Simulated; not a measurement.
**Worked sum: energy change on adding 6 H + 6 OH to slab B from H2O (gas)**

We look at the energy change on adding 6 H + 6 OH to slab B from H2O (gas). Reaction: cell B + 6 H2O (gas) → cell A. Negative: the products are lower in energy.

A: a slab of SiC (3C, zinc blende, F-43m) cut along (110), 90 atoms, rectangular cell of 8.76 × 9.29 Å (81.4 Å²), symmetry Pc within 0.02 Å, 9.6 Å thick under 16 Å of vacuum, in-plane vectors held at the crystal's; planes from bottom to top: Si6C6 × 6 | H6 | H6O6, its two faces unlike (dipole correction applied); added, foreign or displaced atoms, above the top plane: six times OH bound through O to 1 Si at 1.69 Å; six times H bound to 1 C at 1.10 Å; against B it holds 6 H + 6 OH more, on a cell with 12 atoms a plane. Spin state of A with PBE: run without spin.

B: a slab of SiC (3C, zinc blende, F-43m) cut along (110), 72 atoms, rectangular cell of 8.76 × 9.29 Å (81.4 Å²), symmetry Pmn2₁ within 0.02 Å, 7.7 Å thick under 16 Å of vacuum, in-plane vectors held at the crystal's; planes from bottom to top: Si6C6 × 6; all atoms within 0.5 Å of the crystal's sites, so no reconstruction; spin state with PBE: run without spin.

The program with PAW potentials; structures come from PBE relaxations, nuclei static, no net charge. The program runs with its default PAW set. Other levels take these structures. The lattices are those relaxed with PBE, so at other levels the solids can be strained. Larger cells are relaxed from a start prepared with the learned potential CHGNet, on a coarser mesh till forces fall under 0.03 eV/Å, which some starts already meet. A dispersion term (D3(BJ), or D4 for r2SCAN) was computed beside these levels and is taken off wherever the name lacks it. Cell A has symmetry Pc within 0.02 Å and got no random move, so less symmetric positions, which may lie lower, weren't tried.

Total energies of the cells in eV, at zero smearing width. They compare only within one column; the weights balance every element.

```json
[
 {"cell": "A: SiC(110) slab with 6 H + 6 OH", "atoms": "90", "weight": "+1", "r2SCAN": "-35680.51526"},
 {"cell": "B: SiC(110) slab", "atoms": "72", "weight": "−1", "r2SCAN": "-32056.03400"},
 {"cell": "H2O (gas)", "atoms": "3", "weight": "−6", "r2SCAN": "-600.36457"}
]
```

r2SCAN: (-35680.51526) − (-32056.03400) − 6 × (-600.36457) = -22.294 eV.

What follows from the r2SCAN value: Per mole of the reaction as written, -22.294 eV × 96.485 = -2151.0 kJ.
